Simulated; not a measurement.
**ZnSiP2: stress against strain**

ZnSiP2 (chalcopyrite, I-42d, 18.267 Å³/atom and stress up to 0.01 GPa in the relaxed cell, c along z) under a strain ε along a (axis x), the other axes held. LDA in a plane-wave DFT program (PAW, default set), 420 eV, 9×9×9 Γ-centred mesh, Fermi-Dirac smearing 0.05 eV; ions are relaxed, or left where forces stay under 0.02 eV/Å, within the symmetry of each cell. Stress is positive for a compressed cell.

Here s stands for strain and y for stress xx.

| strain (%) | stress xx (GPa) |
|---|---|
| -1.50 | 2.32 |
| -0.75 | 1.14 |
| 0.00 | -0.01 |
| 0.75 | -1.14 |
| 1.50 | -2.25 |
| 3.00 | ? |

Taking a straight line for y over the 5 complete rows: Means: s 0, y 0.012. About the means, the sum of products is -8.5650 and the sum of squares of s is 5.6250; the slope is their ratio. Least squares gives y = 0.012 - 1.5227·s. Residuals (row less fit): 0.024, -0.014, -0.022, -0.010, 0.022; standard error 0.025 (degrees of freedom: 3). The slope gives the elastic constant C11 = 152 ± 1 GPa (± standard error of the fit, which holds the terms cut off).

### Question
Predict the withheld y at s = 3.00 from the fit, and compare with the calculation.

### Answer
y = 0.012 - 1.5227 × 3.00 = -4.556 GPa. The calculation gives -4.40 GPa, 0.156 GPa above the prediction (2.3 % of the range of y in the table). The row lies outside the fitted rows, so this is an extrapolation. From the scatter of the fitted rows alone, a prediction at this place has a standard error of 0.041 GPa, so the miss is 3.8 times that.

A polynomial of degree 2 through the 8 other runs of the series gives -4.40 there, so most of the miss is curvature that the fit leaves out. Rows are the converged runs of the series near zero and its far end; series whose fitted rows scatter by over a few per cent of the range, as at a crossing or softening among them, aren't shown in this form, nor equations of state whose B0' disagrees with the runs' pressures. Most that stay on the fit to the last digits aren't either.
